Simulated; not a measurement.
# Effect of uniaxial strain ε_zz = +1.50 % on RbBr

The reference is RbBr in the rock salt structure (space group Fm-3m, No. 225; a = 7.018 Å). Axes: x, y, z lie along the cube axes.

The change: uniaxial strain ε_zz = +1.50 %, all other strain components held at zero, atoms relaxed at fixed cell.

Calculations: PBE (PAW, no spin-orbit coupling). Γ-centred 8×8×8 mesh, Fermi–Dirac width 0.05 eV.

```tsv
quantity	base	changed	shift
shortest interatomic distance	350.9 pm	350.9 pm	0.0 pm
energy relative to the base (free energy F)	0 meV/atom	+0.8 meV/atom	+0.8 meV/atom
pressure (mean of the normal stresses, compression positive)	0.00 GPa	-0.16 GPa	-0.16 GPa
band gap	4.19 eV	4.15 eV	-0.04 eV
gap character	direct at Γ	direct at Γ	–
electron mass	0.39 mₑ (at Γ)	0.39 mₑ (at Γ)	–
valence-band top at Γ (three highest levels, from the VBM)	0.00, 0.00, 0.00 eV	0.00, 0.00, -0.01 eV	–
stress (xx, yy, zz, yz, xz, xy; compression positive)	–	(-0.06, -0.06, -0.36, 0.00, 0.00, 0.00) GPa	–
```

Cost of the whole job for the changed cell (relaxation, final SCF and bands): about 16 core-seconds (a rough figure).

Masses are band curvatures over ±0.01 Å⁻¹ around the edge. No phonon test of stability was made. Labels are those of the standard path for the cell's own space group.
